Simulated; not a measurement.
## PBE against PBEsol: ST12 Si (P4_32_12), pressure 10 GPa

Consider Si (space group P4_32_12, No. 96; a = 5.6803 Å, c = 6.8268 Å; the metastable ST12 structure, that of Ge-III).

(Cell as relaxed with PBE.)

Levels (PAW): PBE (420 eV, spin-orbit coupling left out); PBEsol (420 eV, without spin-orbit coupling).

Each level relaxes its own structure, both on a 5×5×4 k-mesh, with which the last digits of c/a are not converged.

| base | PBE | PBEsol |
|---|---|---|
| volume per atom | 18.36 Å³ | 17.79 Å³ |
| lattice parameter a | 568.0 pm | 563.6 pm |

Perturbation: a hydrostatic pressure of 10 GPa.

| quantity | PBE | PBEsol |
|---|---|---|
| c/a ratio | 1.167 | [?] |
| shortest interatomic distance | 231.9 pm | [?] |

### Question
Given the PBE results, estimate those of PBEsol.

### Answer

- c/a ratio, PBEsol: 1.161
- shortest interatomic distance, PBEsol: 231.1 pm

PBE's c/a ratio lies 0.006 above PBEsol's; PBE's shortest interatomic distance lies 0.8 pm above PBEsol's (0.4 %). Neither level is exact; PBEsol is the comparison here, not a measurement.

Load acts through the strain it causes; cell and atoms are relaxed under it. No phonon test of stability was made. No other phases were tried under pressure.
